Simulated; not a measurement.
**BP: response to strain**

Consider BP in the zinc blende structure (space group F-43m, No. 216).

```
BP
1.0
    0.00000     2.26010     2.26010
    2.26010     0.00000     2.26010
    2.26010     2.26010     0.00000
B P
1 1
Cartesian
  0.00000   0.00000   0.00000
  1.13005   1.13005   1.13005
```

Cartesian axes are those of the cell as printed.

Strains are applied to the cell and any free atomic positions relax; under biaxial strain the out-of-plane vector relaxes too.

All numbers come from DFT with PBEsol, PAW potentials and a 420 eV plane-wave cutoff, without spin-orbit coupling.

Candidates:
(a) biaxial strain +2.00 %, plane normal [001], relaxed out of plane
(b) biaxial strain −1.50 %, plane normal [001], relaxed out of plane
(c) biaxial strain +0.50 %, plane normal [001], relaxed out of plane
(d) biaxial strain +1.00 %, plane normal [001], relaxed out of plane

Notes on the quantities. energy relative to the base: free energy F.

Question: Order them by energy relative to the base, highest first.

Answer: (a) biaxial strain +2.00 %, plane normal [001], relaxed out of plane (+11 meV/atom), (b) biaxial strain −1.50 %, plane normal [001], relaxed out of plane (+6.5 meV/atom), (d) biaxial strain +1.00 %, plane normal [001], relaxed out of plane (+2.8 meV/atom), (c) biaxial strain +0.50 %, plane normal [001], relaxed out of plane (+0.7 meV/atom)

Stability against distortions was not tested.
